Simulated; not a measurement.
A dielectric-response calculation of CaI2 (P-3m1, 3 atoms in the cell) with the program.

Method: LDA (PW92), default PAW files made with PBE (plane waves).

```
CELL_PARAMETERS angstrom
      4.55161     0.00000     0.00000
     -2.27581     3.94181     0.00000
      0.00000     0.00000     7.24588
ATOMIC_POSITIONS crystal
  Ca 0.00000 0.00000 0.00000
  I  0.33333 0.66667 0.24430
  I  0.66667 0.33333 0.75570
```

Reference input (self-consistent single point, DFT, LDA (PW92), plane waves, default PAW files made with PBE): basis.ecutwfc = 420 eV; kpoints.mp_grid.grid = 6 6 4; hamiltonian.xc = lda; hamiltonian.pseudopotentials = {kind: paw} (the program's default PAW files); scf.occupations.method = fixed. This run's input differs from it in these lines:

Input:
```diff
@@ -13,3 +13,3 @@
   mp_grid:
-    grid: [6, 6, 4]
+    grid: [5, 5, 3]
 hamiltonian:
@@ -21,6 +21,3 @@
     method: fixed
-output:
-  forces: true
-  eigenvalues: true
-  stress: true
+dielectric: {}
```

The program printed (abridged):

```
SCF iter   1: F=—  HF=-16489.139889 eV  |F-HF|=—  |Δ(HF+E_count)|=         —  Δρ=4.02e-3  dr2=8.95e-3  ethr=1.77e-3  ⟨swp⟩=6.8  Hψ=2944  notcnv=0  defer=64
all-band conjugate gradients solve this SCF's bands
preconditioner: auto → Resta (q_TF=auto, 2.278 Å⁻¹)
SCF iter   2: F=—  HF=-16489.138643 eV  |F-HF|=—  |Δ(HF+E_count)|=   1.25e-3  Δρ=2.12e-3  dr2=3.09e-3  ethr=2.03e-5  ⟨swp⟩=4.5  Hψ=1235  notcnv=0  defer=71
   [... lines left out ...]
SCF iter   6: F=—  HF=-16489.138543 eV  |F-HF|=—  |Δ(HF+E_count)|=   1.71e-6  Δρ=8.70e-6  dr2=1.35e-7  ethr=2.97e-9  ⟨swp⟩=2.3  Hψ=1026  notcnv=0  defer=69
SCF iter   7: F=—  HF=-16489.138543 eV  |F-HF|=—  |Δ(HF+E_count)|=   8.88e-8  Δρ=2.57e-6  dr2=1.63e-8  ethr=3.08e-10  ⟨swp⟩=2.0  Hψ=1148  notcnv=0  defer=69
SCF iter   8: F=—  HF=-16489.138543 eV  |F-HF|=—  |Δ(HF+E_count)|=   7.97e-9  Δρ=7.44e-7  dr2=1.36e-9  ethr=3.70e-11  ⟨swp⟩=2.0  Hψ=1058  notcnv=0  defer=69
SCF iter   9: F=-16489.138543 eV  HF=-16489.138543 eV  |F-HF|=1.09e-11  |Δ(HF+E_count)|=   1.05e-9  Δρ=1.66e-7  dr2=8.46e-11  ethr=1.00e-12  ⟨swp⟩=12.3  Hψ=4256  notcnv=0
SCF 1 converged in 9 iterations: F = -16489.138543 eV  dr2 = 8.46e-11
DFPT response loops at Γ: preconditioner auto → Resta (q_TF=auto, 2.278 Å⁻¹)  ε∞=4.1 (no band partly filled) …
── the response to a field inside a basis, on 6×6×4 k-points: an SCF that follows is theirs, and a resumed run solves both again ──
Crystal: 3 atoms, lattice volume = 130.003 Å³
Bands: 23, of which v1, the nominal top of the filled ones, is band 22 counted from 1 (21 counted from 0)
k-points: 42 of 144 (irreducible under 4 space group operations)
Initial density: handed on by an earlier stage of this run
Initial wavefunctions: pseudopotential atomic-orbital guess (no wavefunctions were taken with the density)
   [... lines left out ...]
Free energy (F): -16489.138543 eV
Fermi energy:    3.131475 eV
   [... lines left out ...]
         0.00000   -0.00000   -0.73377
    site 2:
        -1.24954    0.00000    0.00000
         0.00000   -1.24954   -0.00000
         0.00000   -0.00000   -0.73377
  Z* charge neutrality: 2.369e-3 e pre-enforcement
  solved inside a basis spanned on kpoints, on 6×6×4 k-points, its susceptibility summed on 10×10×6: ε∞ is read to err by 8.7e-3, Z* by 1.9e-2 e (field_mesh …
```

The run's two SCFs took 12 iterations in all, 9 of them in the first. 

Summary of the result:
```
Property                                                                                                      Value
----------------------------------------------------------------------------------------  -------------------------
Free energy E − TS (on the zero of these files)                                                      -16489.1385 eV
Top of the valence band (on the code's own zero)                                                            3.13 eV
Gap on the k-point mesh                                                                                     3.55 eV
ε∞ solved on 6×6×4 k-points, its susceptibility summed on 10×10×6 (xx, yy, zz)                     3.78, 3.78, 3.33
Born charges (6×6×4 mesh) (mean of the diagonal, e)                                       Ca 2.16, I -1.08, I -1.08
```

The starting cell comes from a database of computed structures (which also holds hypothetical and non-ambient phases and stackings), without a prior relaxation at this level. Its lattice was rescaled by up to half a per cent. Spin-orbit coupling is off.

Cost on one core of a shared machine: roughly 60 s.
